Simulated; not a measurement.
Base system: ZnSe in the zinc blende structure (space group F-43m, No. 216; a = 5.733 Å). Axes: x, y, z lie along the cube axes.

All numbers come from PBE, no SOC.

For the base:

| Item | Value |
|---|---|
| Valence-band top at Γ | 0.00, 0.00, 0.00 eV |

Modification: a free-standing slab of 6 layers (12 atoms, 2 a layer) is cut normal to [110], with 15 Å of vacuum and the in-plane cell held at bulk.

**Question.** How does this affect the change of the spacing d12 from its bulk value of 2.027 Å and valence-band top at Γ?

**Answer.** The change of the spacing d12 from its bulk value of 2.027 Å comes out as -10.0 %; the valence-band top at Γ (three highest levels, from the VBM) goes from 0.00, 0.00, 0.00 eV to 0.00, -0.15, -0.22 eV.

The levels and masses belong to the bands next to the band gap. Whether these cells are dynamically stable was not tested.
